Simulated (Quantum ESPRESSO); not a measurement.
Quantum ESPRESSO run on the (101) slab of HgTe (cut from a parent of space group no. 216; 16 atoms in the cell): self-consistent single point.

Level of theory: PBE, GBRV 1.5 ultrasoft (PBE) pseudopotentials (plane waves; Quantum ESPRESSO).

The change in words: vacuum of 5 angstrom (first run: 14 Å). Reference geometry:
```yaml
crystal:
  lattice:
    - [6.61090, 0.00000, 0.00000]
    - [0.00000, 9.34922, 0.00000]
    - [0.00000, 0.00000, 20.97910]
  atoms:
    - { symbol: Hg, position: [0.00000, 0.62500, 0.44455] }
    - { symbol: Hg, position: [0.50000, 0.37500, 0.33366] }
    - { symbol: Hg, position: [0.00000, 0.12500, 0.44455] }
    - { symbol: Hg, position: [0.50000, 0.87500, 0.33366] }
    - { symbol: Hg, position: [0.00000, 0.12500, 0.66634] }
    - { symbol: Hg, position: [0.50000, 0.87500, 0.55544] }
    - { symbol: Hg, position: [0.00000, 0.62500, 0.66634] }
    - { symbol: Hg, position: [0.50000, 0.37500, 0.55544] }
    - { symbol: Te, position: [0.25000, 0.37500, 0.44455] }
    - { symbol: Te, position: [0.75000, 0.12500, 0.33366] }
    - { symbol: Te, position: [0.25000, 0.87500, 0.44455] }
    - { symbol: Te, position: [0.75000, 0.62500, 0.33366] }
    - { symbol: Te, position: [0.25000, 0.87500, 0.66634] }
    - { symbol: Te, position: [0.75000, 0.62500, 0.55544] }
    - { symbol: Te, position: [0.25000, 0.37500, 0.66634] }
    - { symbol: Te, position: [0.75000, 0.12500, 0.55544] }
```

Reference input (self-consistent single point, DFT, PBE, plane waves, GBRV 1.5 ultrasoft (PBE) pseudopotentials): ecutwfc = 40 Ry; ecutrho = 200 Ry; occupations = smearing; smearing = gauss; degauss = 0.0073499 Ry; potentials = {Hg: hg_pbe_v1.uspp.F.UPF, Te: te_pbe_v1.uspp.F.UPF}; K_POINTS = automatic 3 2 1 0 0 0; tefield = true; dipfield = true; edir = 3; emaxpos = 0.97; eopreg = 0.05. This run's input differs from it in these lines:

```diff
@@ -31,18 +31,18 @@
 ATOMIC_POSITIONS {crystal}
-Hg    0.000000000    0.625000000    0.444552000
-Hg    0.500000000    0.375000000    0.333665000
-Hg    0.000000000    0.125000000    0.444552000
-Hg    0.500000000    0.875000000    0.333665000
-Hg    0.000000000    0.125000000    0.666335000
-Hg    0.500000000    0.875000000    0.555443000
-Hg    0.000000000    0.625000000    0.666335000
-Hg    0.500000000    0.375000000    0.555443000
-Te    0.250000000    0.375000000    0.444552000
-Te    0.750000000    0.125000000    0.333665000
-Te    0.250000000    0.875000000    0.444552000
-Te    0.750000000    0.625000000    0.333665000
-Te    0.250000000    0.875000000    0.666335000
-Te    0.750000000    0.625000000    0.555443000
-Te    0.250000000    0.375000000    0.666335000
-Te    0.750000000    0.125000000    0.555443000
+Hg    0.000000000    0.625000000    0.402898000
+Hg    0.500000000    0.375000000    0.208697000
+Hg    0.000000000    0.125000000    0.402898000
+Hg    0.500000000    0.875000000    0.208697000
+Hg    0.000000000    0.125000000    0.791303000
+Hg    0.500000000    0.875000000    0.597102000
+Hg    0.000000000    0.625000000    0.791303000
+Hg    0.500000000    0.375000000    0.597102000
+Te    0.250000000    0.375000000    0.402898000
+Te    0.750000000    0.125000000    0.208697000
+Te    0.250000000    0.875000000    0.402898000
+Te    0.750000000    0.625000000    0.208697000
+Te    0.250000000    0.875000000    0.791303000
+Te    0.750000000    0.625000000    0.597102000
+Te    0.250000000    0.375000000    0.791303000
+Te    0.750000000    0.125000000    0.597102000
 K_POINTS {automatic}
@@ -52,3 +52,3 @@
    0.000000000     9.349219000     0.000000000
-   0.000000000     0.000000000    20.979100000
+   0.000000000     0.000000000    11.979117000
```

The program printed (abridged):

```
     Self-consistent Calculation

     iteration #  1     ecut=    40.00 Ry     beta= 0.40

     Threshold (ethr) on eigenvalues was too large:
     Diagonalizing with lowered threshold

     Adding external electric field

     Computed dipole along edir(3) :
        Dipole               -0.5099 Ry au,         -1.2959 Debye
        Dipole field         -0.0013 Ry au,

        Potential amp.        0.0552 Ry
        Total length         21.5054 bohr

     total energy              =   -1074.07302546 Ry
     estimated scf accuracy    <       0.54141777 Ry

     iteration #  2     ecut=    40.00 Ry     beta= 0.40

   [... lines left out ...]
        Dipole                0.0916 Ry au,          0.2327 Debye
        Dipole field          0.0002 Ry au,

        Potential amp.       -0.0099 Ry
        Total length         21.5054 bohr

     total energy              =   -1074.19773702 Ry
     estimated scf accuracy    <          1.4E-10 Ry

     iteration # 16     ecut=    40.00 Ry     beta= 0.40

     Adding external electric field

     Computed dipole along edir(3) :
        Dipole                0.0916 Ry au,          0.2328 Debye
        Dipole field          0.0002 Ry au,

        Potential amp.       -0.0099 Ry
        Total length         21.5054 bohr
     End of self-consistent calculation

     the Fermi energy is     3.0480 ev

!    total energy              =   -1074.19773702 Ry
     estimated scf accuracy    <          2.2E-11 Ry
     smearing contrib. (-TS)   =      -0.00056459 Ry
     internal energy E=F+TS    =   -1074.19717243 Ry

     electric field correction =       0.00002109 Ry

     convergence has been achieved in  16 iterations

     Forces acting on atoms (cartesian axes, Ry/au):

     atom    1 type  1   force =     0.00018614   -0.00000074   -0.00416700
     atom    2 type  1   force =     0.02636299    0.00000013    0.02178468
     atom    3 type  1   force =     0.00018637    0.00000059   -0.00416702
     atom    4 type  1   force =     0.02636296   -0.00000013    0.02178439
     atom    5 type  1   force =     0.02597752    0.00000017   -0.02219757
   [... lines left out ...]
     atom   13 type  2   force =    -0.01079308   -0.00000000    0.02759699
     atom   14 type  2   force =    -0.01558429    0.00000005    0.01157277
     atom   15 type  2   force =    -0.01079310    0.00000000    0.02759703
     atom   16 type  2   force =    -0.01558428   -0.00000005    0.01157275

     Total force =     0.098554     Total SCF correction =     0.000012

   JOB DONE.
```

The run converged in 16 iterations. Against the reference run the free energy hardly moves (within 1 meV/atom), the largest force hardly changes (0.889 to 0.879 eV/Å) and the gap on the mesh goes from 0.265 to 0.189 eV. The slab's two faces are equivalent by symmetry, so its dipole along the normal should vanish: the one printed is an artefact of the dipole correction in so thin a vacuum. Its spurious field may add to the change of the gap, which is thus no property of the surface.

The starting cell comes from a database of computed structures (which also holds hypothetical and non-ambient phases and stackings), without a prior relaxation at this level. The slab is cut from that crystal, and its faces are unrelaxed. Its lattice was rescaled in the plane by a random factor within 2.5 % of one. Spin-orbit coupling is off. Spin polarisation is off, though cut faces can carry moments; a gap of a slab can lie between surface states.

Cost on one core of a shared machine: roughly 6 min.
